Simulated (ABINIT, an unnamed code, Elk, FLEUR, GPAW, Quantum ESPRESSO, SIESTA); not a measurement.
## NiPt₃ (Pm-3m, 4 atoms in the cell) computed with different codes at matched settings

Self-consistent single point.

```
CELL_PARAMETERS angstrom
      3.83846     0.00000     0.00000
      0.00000     3.83846     0.00000
      0.00000     0.00000     3.83846
ATOMIC_POSITIONS crystal
  Ni 0.00000 0.00000 0.00000
  Pt 0.00000 0.50000 0.50000
  Pt 0.50000 0.00000 0.50000
  Pt 0.50000 0.50000 0.00000
```
Moments meant for the start (each program seeds them in its own way; μB, in the order of the atoms Ni Pt Pt Pt): 2.0 0.0 0.0 0.0.

All programs got the same cell, k-point mesh and kind of occupations, and the same starting moments (in the unnamed code's words: kpoints.mp_grid.grid = 9 9 9; magnetization.spin_polarized = true; scf.occupations.method = gaussian; scf.occupations.width = 0.1 eV); potentials, basis and cutoffs are each program's usual ones.

| code | model | pressure (GPa) | size of the net moment (μB/atom) | k-points | cutoff |
|---|---|---|---|---|---|
| GPAW | PBEsol, GPAW PAW datasets PBEsol (made by gpaw-setup) | -3.08 | 0.00 | 35 | 850 eV |
| SIESTA | GGA PBEsol, numerical atomic orbitals TZP, PseudoDojo PBEsol standard norm-conserving potentials (rewritten from UPF to PSML) | -2.49 | 0.34 | 365 | grid 400 Ry |
| Quantum ESPRESSO | PBEsol, PSlibrary ultrasoft (PBE) pseudopotentials | -0.70 | 0.33 | 35 | 50 Ry |
| Elk | PBEsol, all-electron FP-LAPW, Elk's shipped species files, default APW+lo basis | – | 0.32 | 35 | rgkmax 7 |
| ABINIT | PBEsol, norm-conserving pseudopotentials (PseudoDojo nc-sr-04 PBEsol standard) | -3.13 | 0.33 | 35 | 49 Ha |
| unnamed code | PBEsol, PAW files made with PBE | -2.76 | 0.32 | 35 | default |
| FLEUR | PBEsol, all-electron FLAPW (FLEUR), scalar-relativistic valence | – | 0.32 | 35 | Kmax 4.2 1/bohr |

A dash marks a value that a program does not give, or that is left out as unsure.

The spread over the programs that give each value: pressure within 2.43 GPa; size of the net moment within 0.34 μB/atom.

The starting cell comes from a database of computed structures (which also holds hypothetical and non-ambient phases and stackings), without a prior relaxation at this level. Its lattice was rescaled by a random factor within 2.5 % of one. On the unnamed code's run: Spin-orbit coupling is off. With one magnetic atom in the cell only a parallel order is possible.

Problem. Why do the programs differ, and what cannot be compared?

Solution. GPAW's zero moment marks another solution of the self-consistent cycle (non-magnetic), so its moment and pressure are not comparable like for like with those of the ferromagnetic runs. The remaining differences can come from the potentials, where these differ, and from what each basis and cutoff leave unconverged. The valence holds different numbers of electrons (GPAW 64, SIESTA 72, Quantum ESPRESSO 40, ABINIT 72, the unnamed code 72, FLEUR 64). The zero of total energies and Fermi levels follows the potentials and each program's conventions, so they are not compared here. SIESTA uses small atom-centred bases, whose incompleteness enters pressures, forces and empty levels differently from a plane-wave cutoff. Elk and FLEUR treat all electrons, but the usual bases taken here (sphere radii, linearisation, local orbitals, empty states) were not tested for convergence, so the values are no reference for the others. The unnamed code's pressure is given at a fixed set of plane waves, as the other plane-wave codes print theirs; with its correction for the finite basis it is -2.68 GPa. Site moments depend on each program's spheres or projections; the total moment of the cell does not. The programs reduce the same mesh by symmetry to different extents, which changes the work and not the result. Among the ferromagnetic plane-wave runs, Quantum ESPRESSO's pressure lies more than 1 GPa above those of ABINIT and the unnamed code.

Keys are those of the unnamed code.
